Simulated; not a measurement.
DFT, LDA, plane waves, its soft PAW files of 3 December: Cs, supercell, atoms displaced (from the phase in space group 225, mp-1055940) (Cs8), 8 atoms. Basis and mesh were picked for this test and aren't claimed converged.

cell: 11.17, 11.17, 11.17 Å; 60, 60, 60°
distance to the nearest atom: 5.48 to 5.54 Å
task: single point
k mesh: 2×2×2
hamiltonian.xc: lda
kind of files: paw
scf.occupations.method: fermi_dirac
scf.occupations.width: 0.1 eV
output.forces: true
binding of workers (--pin): off
k-point pools (--kpoint-pools): 1
memory maximum (--max-ram): 8GiB
accuracy: medium (default)
basis.precision: auto (default)
basis.xc_grid: 1 (default)
scf.eigensolver.kind: auto (default)
scf.convergence.dr2_threshold: 9.84832e-07 (default)
scf.lower_state_search: light (default)
k-points after symmetry: 8
bands at the start: 44
electrons: 72
plane waves at Γ: 19339
cutoff (eV): 420
FFT grid: 75×75×75
symmetry operations: 1

Settings of this run: scf.mixing.algorithm = anderson, scf.mixing.preconditioner = auto, scf.mixing.ndim = 1, scf.algorithm = auto; 4 threads.

| iteration | dr2 (eV) | Hψ |
|---|---|---|
| 1 | 1.93e-1 | 4092 |
| 2 | 8.97e-2 | 482 |
| 3 | 4.26e-2 | 416 |
| 4 | 2.21e-2 | 416 |
| 5 | 1.19e-2 | 416 |
| 6 | 6.63e-3 | 416 |
| 7 | 3.77e-3 | 416 |
| 8 | 2.18e-3 | 416 |
| 9 | 1.27e-3 | 416 |
| 10 | 7.45e-4 | 416 |
| 11 | 4.39e-4 | 416 |
| 12 | 2.61e-4 | 416 |
| 13 | 1.55e-4 | 416 |
| 14 | 9.30e-5 | 416 |
| 15 | 5.60e-5 | 416 |
| 16 | 3.38e-5 | 416 |
| 17 | 2.05e-5 | 416 |
| 18 | 1.25e-5 | 416 |
| 19 | 7.66e-6 | 416 |
| 20 | 4.71e-6 | 416 |
| 21 | 2.91e-6 | 416 |
| 22 | 1.81e-6 | 416 |
| 23 | 1.13e-6 | 416 |
| 24 | 7.04e-7 | 982 |

It converged after 24 SCF iterations.

Problem. Which change of one setting makes this cycle converge in far fewer steps?

Solution. This is not unique; one that fits is scf.mixing.ndim = not set (9 SCF iterations) or scf.mixing.ndim = 4 (9 SCF iterations) or scf.mixing.ndim = 16 (9 SCF iterations), all else kept. With more settings changed, the fewest of all runs of this system: scf.mixing.algorithm = auto (default), scf.mixing.preconditioner = ldos, scf.mixing.ndim = not set (6). In that run the program took: scf.eigensolver.kind band_cg, --slots 4. The first change moves the result by: energy under 0.001 meV/atom, forces (largest component) 0.010 meV/Å. Counts are of single runs.

Keys are those of the program.
